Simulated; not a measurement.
A structure of (Hf,Sn)O2 alloy cell HfSnO4 (monoclinic (baddeleyite) start) off equilibrium:

```
CELL_PARAMETERS angstrom
     10.49037    -0.05011    -0.94589
     -0.02081     4.90856     0.00143
      0.44952    -0.00478     5.73910
ATOMIC_POSITIONS crystal
  Sn 0.12611 0.49568 0.66662
  Hf 0.62570 0.50035 0.68112
  Sn 0.37564 0.49875 0.33117
  Sn 0.87406 0.50409 0.33212
  Sn 0.37435 0.99548 0.83169
  Hf 0.87428 0.00156 0.82580
  Hf 0.12436 0.99929 0.17323
  Hf 0.62687 0.00441 0.17953
  O  0.04053 0.22293 0.89017
  O  0.54019 0.22184 0.88957
  O  0.46180 0.77115 0.10713
  O  0.95913 0.77923 0.10950
  O  0.46157 0.72668 0.60751
  O  0.96056 0.72544 0.61064
  O  0.03858 0.27213 0.38935
  O  0.54079 0.27926 0.38990
  O  0.20896 0.77186 0.89289
  O  0.71044 0.77970 0.89404
  O  0.28906 0.22590 0.10328
  O  0.78912 0.23417 0.10307
  O  0.28900 0.26501 0.60168
  O  0.78792 0.27247 0.60408
  O  0.21031 0.72223 0.39089
  O  0.71069 0.73039 0.39504
```

All values below come from PBE (plane waves to 420 eV, PAW). No spin–orbit coupling. Its k-point mesh 2×4×4, Fermi–Dirac width 0.01 eV.

Task: What forces act on the atoms (eV/Å, in the order given), and what is the pressure?

Result: 
```tsv
atom	Fx	Fy	Fz
Sn1	0.102	0.030	0.126
Hf2	-0.128	0.013	0.130
Sn3	-0.171	0.037	-0.138
Sn4	0.103	-0.020	-0.072
Sn5	-0.041	0.017	-0.063
Hf6	0.118	0.029	-0.143
Hf7	0.137	0.047	0.169
Hf8	-0.110	-0.016	0.099
O9	-0.046	0.171	-0.098
O10	-0.056	-0.134	-0.038
O11	-0.013	-0.069	0.031
O12	-0.113	-0.199	0.059
O13	0.089	0.091	0.009
O14	0.110	-0.121	-0.066
O15	-0.189	0.174	0.069
O16	-0.064	0.077	-0.022
O17	-0.009	-0.103	-0.150
O18	-0.002	0.013	0.044
O19	0.141	0.065	0.053
O20	0.003	0.151	0.087
O21	-0.065	-0.047	0.053
O22	-0.102	0.064	-0.049
O23	0.082	-0.149	-0.023
O24	0.223	-0.123	-0.068
```

Pressure: 1.11 GPa.
